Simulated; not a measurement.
Point defects in InSb

The reference is a 24-atom supercell of InSb in the zinc blende structure (space group F-43m, No. 216; a = 6.635 Å) at its relaxed geometry.

One neutral defect a cell, atoms relaxed at fixed cell.

Level of theory: PBE (PAW, without spin-orbit coupling).

```tsv
case	largest displacement of a host atom from its site in the perfect cell	pressure
perfect supercell	–	0.0 GPa
Sb interstitial (started 2.87 Å from the nearest host atom), symmetric start	0.36 Å	2.1 GPa
I on a Sb site, symmetric start	0.43 Å	1.4 GPa
In vacancy	0.41 Å	-1.5 GPa
```

The cell is small, so the values are those of an ordered compound at a high defect concentration; dilute-limit values will differ. Defects with a symmetric start kept only the threefold symmetry that this supercell leaves of the tetrahedral site, so they could move along that axis (the I atom did, off the Sb site), and they may sit on a saddle; the others started slightly shaken. All final runs are without spin polarisation.
